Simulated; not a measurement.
Where the default PAW files enter, the runs use the earlier of the program's two default sets.

Data:

```
CdSe
1.0
    4.34609     0.00000     0.00000
   -2.17305     3.76382     0.00000
    0.00000     0.00000     7.08984
Cd Se
2 2
Direct
  0.66667   0.33333   0.49995
  0.33333   0.66667   0.99995
  0.66667   0.33333   0.87591
  0.33333   0.66667   0.37591
```

Space group of this cell: P6_3mc, wurtzite. The cell is taken as given.

These are r2SCAN (plane waves, PAW) values and carry that method's errors.

The current runs along the normal of the first two printed vectors; no spin-orbit coupling. Scaled by the factor s: both lengths across the current (ions clamped). Meshes 12×12×4 and 12×12 across the current in all rows.

```csv
s,mean pressure (GPa),band gap (eV)
0.98,2.0,?
1.00,-0.2,1.09
1.02,-2.0,1.01
```

### Question
Take the slope of the band gap against ln s from the two given rows, extrapolate to s = 0.98, and say what the run there gives.

### Answer
Slope = (1.01 − 1.09) / ln 1.02 = -4.04 eV. The line gives 1.09 + (-4.04) × ln 0.98 = 1.17 eV. The run gives 1.15 eV, 0.02 eV under the line.
